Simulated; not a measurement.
**BN, pressure series**

The parent structure is BN in the h-BN type structure (space group P6_3/mmc, No. 194; a = 2.500 Å, c = 6.412 Å; layered, stacked along the Cartesian z axis).

Cell and atoms are relaxed at each pressure.

Method: PBEsol-D3(BJ), PAW, cutoff 420 eV, no spin-orbit coupling.

| case | band gap | volume per atom |
|---|---|---|
| base | 4.08 eV | 8.68 Å³ |
| pressure −1 GPa | 4.16 eV | 9.02 Å³ |
| pressure 1.8 GPa | 4.00 eV | 8.30 Å³ |
| pressure 4.2 GPa | 3.96 eV | 7.96 Å³ |
| pressure 9 GPa | 3.87 eV | 7.50 Å³ |
| pressure 18 GPa | 3.80 eV | 6.96 Å³ |
| pressure 30 GPa | 3.65 eV | 6.50 Å³ |
| pressure 45 GPa | 3.55 eV | 6.13 Å³ |
| pressure 60 GPa | 3.49 eV | 5.80 Å³ |

From pressure 18 GPa on, the axis ratios lie over 15 % from the base's, so the cell there is far from its starting form. Load acts through the strain it causes; cell and atoms are relaxed under it. Stability against distortions was not tested. Competing high-pressure phases were not computed.
